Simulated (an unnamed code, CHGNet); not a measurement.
**HgI2 (P4₂/nmc, No. 137; start mp-568742): properties by level of theory**

This is the 24-atom cell with corner-linked Hg₄I₁₀ supertetrahedra, as in metastable orange HgI2. It isn't the stable red form, which has the same space group but a smaller cell.

| level (code) | equilibrium lattice constant a (Å) | c axis length (Å) |
|---|---|---|
| CHGNet-r²SCAN (CHGNet) | 8.741 | 13.472 |
| PBEsol (unnamed code) | 8.842 | 12.366 |
| PBE-D4 (unnamed code) | 8.828 | 12.254 |
| r²SCAN-D4 (unnamed code) | … | 12.522 |
| r²SCAN+rVV10 (unnamed code) | 8.837 | … |

### Question
Complete the blanks.

### Answer

- r²SCAN-D4 (unnamed code), equilibrium lattice constant a (Å): 8.913
- r²SCAN+rVV10 (unnamed code), c axis length (Å): 12.381

Caveats: the relaxation could not lower the start's symmetry, so the cell can be a saddle point above a distorted one (CHGNet-r²SCAN, PBEsol, PBE-D4, r²SCAN-D4, r²SCAN+rVV10). The unnamed code's density-functional and Hartree–Fock values are scalar-relativistic unless marked +SOC, with PAW data made under PBE.

Computed values are for the static lattice.

A start named mp-… is a Materials Project structure, which can be a computed phase never made.
